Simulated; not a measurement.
```yaml
crystal:
  lattice:
    - [5.05108, -0.00057, -0.00503]
    - [0.00014, 3.57134, 0.05696]
    - [1.02960, -0.98823, 31.70531]
  atoms:
    - { symbol: C, position: [0.13927, 0.59035, 0.08043] }
    - { symbol: C, position: [0.63941, 0.58460, 0.08029] }
    - { symbol: C, position: [0.38882, 0.35404, 0.08039] }
    - { symbol: C, position: [0.88988, 0.35364, 0.08035] }
    - { symbol: C, position: [0.39665, 0.05751, 0.04788] }
    - { symbol: C, position: [0.89504, 0.05717, 0.04782] }
    - { symbol: C, position: [0.64608, 0.86778, 0.04579] }
    - { symbol: C, position: [0.14692, 0.85967, 0.04276] }
    - { symbol: C, position: [0.62333, 0.60465, 0.16080] }
    - { symbol: C, position: [0.12334, 0.60469, 0.16072] }
    - { symbol: C, position: [0.87331, 0.35546, 0.16079] }
    - { symbol: C, position: [0.37335, 0.35545, 0.16079] }
    - { symbol: C, position: [0.88122, 0.09824, 0.12123] }
    - { symbol: C, position: [0.38120, 0.09832, 0.12123] }
    - { symbol: C, position: [0.13126, 0.84997, 0.12082] }
    - { symbol: C, position: [0.63127, 0.84973, 0.12106] }
    - { symbol: C, position: [0.10747, 0.61571, 0.24043] }
    - { symbol: C, position: [0.60747, 0.61574, 0.24046] }
    - { symbol: C, position: [0.35746, 0.36581, 0.24044] }
    - { symbol: C, position: [0.85747, 0.36580, 0.24045] }
    - { symbol: C, position: [0.36541, 0.11021, 0.20065] }
    - { symbol: C, position: [0.86538, 0.11022, 0.20065] }
    - { symbol: C, position: [0.61540, 0.86047, 0.20066] }
    - { symbol: C, position: [0.11540, 0.86043, 0.20060] }
    - { symbol: C, position: [0.59164, 0.62655, 0.32011] }
    - { symbol: C, position: [0.09161, 0.62633, 0.32008] }
    - { symbol: C, position: [0.84161, 0.37650, 0.32009] }
    - { symbol: C, position: [0.34159, 0.37666, 0.32003] }
    - { symbol: C, position: [0.84954, 0.12116, 0.28027] }
    - { symbol: C, position: [0.34954, 0.12113, 0.28025] }
    - { symbol: C, position: [0.09952, 0.87124, 0.28027] }
    - { symbol: C, position: [0.59956, 0.87118, 0.28028] }
    - { symbol: C, position: [0.07569, 0.63593, 0.39968] }
    - { symbol: C, position: [0.57597, 0.63748, 0.39987] }
    - { symbol: C, position: [0.32560, 0.38828, 0.39939] }
    - { symbol: C, position: [0.82574, 0.38693, 0.39979] }
    - { symbol: C, position: [0.33376, 0.13161, 0.35987] }
    - { symbol: C, position: [0.83358, 0.13209, 0.35995] }
    - { symbol: C, position: [0.58382, 0.88194, 0.35996] }
    - { symbol: C, position: [0.08356, 0.88260, 0.35997] }
    - { symbol: C, position: [0.55887, 0.64711, 0.47905] }
    - { symbol: C, position: [0.06148, 0.60908, 0.47416] }
    - { symbol: C, position: [0.81057, 0.40413, 0.47854] }
    - { symbol: C, position: [0.30671, 0.42637, 0.47401] }
    - { symbol: C, position: [0.81611, 0.14195, 0.44017] }
    - { symbol: C, position: [0.31888, 0.13578, 0.44016] }
    - { symbol: C, position: [0.06689, 0.90214, 0.44062] }
    - { symbol: C, position: [0.56851, 0.89681, 0.43971] }
    - { symbol: O, position: [0.41640, 0.27729, 0.59049] }
    - { symbol: O, position: [0.53601, 0.83502, 0.51862] }
    - { symbol: O, position: [0.97138, 0.76331, 0.55789] }
    - { symbol: O, position: [0.93655, 0.27341, 0.61624] }
    - { symbol: O, position: [0.38351, 0.28899, 0.71896] }
    - { symbol: O, position: [0.51830, 0.78143, 0.65657] }
    - { symbol: O, position: [0.00468, 0.78151, 0.67409] }
    - { symbol: O, position: [0.88785, 0.29029, 0.73326] }
    - { symbol: O, position: [0.36042, 0.30490, 0.83978] }
    - { symbol: O, position: [0.48772, 0.79700, 0.78054] }
    - { symbol: O, position: [0.98003, 0.79861, 0.79210] }
    - { symbol: O, position: [0.86305, 0.30686, 0.85152] }
    - { symbol: O, position: [0.41113, 0.32290, 0.96553] }
    - { symbol: O, position: [0.44900, 0.81349, 0.90539] }
    - { symbol: O, position: [0.95017, 0.81491, 0.90866] }
    - { symbol: O, position: [0.92586, 0.32559, 0.96633] }
    - { symbol: Zr, position: [0.19331, 0.77248, 0.61256] }
    - { symbol: Zr, position: [0.75162, 0.24569, 0.55106] }
    - { symbol: Zr, position: [0.18232, 0.79090, 0.73307] }
    - { symbol: Zr, position: [0.71697, 0.28338, 0.67348] }
    - { symbol: Zr, position: [0.16153, 0.80639, 0.85066] }
    - { symbol: Zr, position: [0.68747, 0.29877, 0.79348] }
    - { symbol: Zr, position: [0.18268, 0.81458, 0.96256] }
    - { symbol: Zr, position: [0.68965, 0.31617, 0.91658] }
```

The first 48 atoms are the substrate (C-dia), the rest the film (ZrO2-c).

Calculation: PBE (plane waves to 420 eV, PAW). No spin–orbit coupling; PBE gaps are too small against experiment. Its k-point mesh 5×7×1, Fermi–Dirac width 0.05 eV.

Problem. Describe the bonding at the interfaces and say whether the stack has a gap at this level.

Solution. A periodic stack without vacuum, cubic ZrO2 (1 1 0) on diamond (1 1 0) (film strained to the substrate, started from cuts of the bulks and a machine-learned relaxation; the film's oxygens have since moved well off their cubic sites, so the relaxed film is no longer cubic; metallic at this level, with no gap by band count): substrate slab C48, film O16Zr8, surface cells [[0, 2], [-1, 0]] and [[1, 0], [0, 1]], film strained by -1.3 and -1.3 %, outermost planes C/C and OZr/OZr as cut, which need not be the usual terminations and can put a slab off its formula.
* **interface area**: 18.0 Å²
* **period**: 31.72 Å
* **gaps between the outermost planes at the two interfaces**: 1.25 and 2.42 Å
* **C–Zr contacts across the interfaces within 1.22 times the sum of covalent radii**: 4, mean 2.73 Å
* **C–O contacts across the interfaces within 1.22 times the sum of covalent radii**: 1, mean 1.42 Å
* **spin-polarised check at this geometry**: keeps a moment, energy -0.02 eV
* **slope of the mean potential energy in the substrate**: +3.8 MV/cm × e
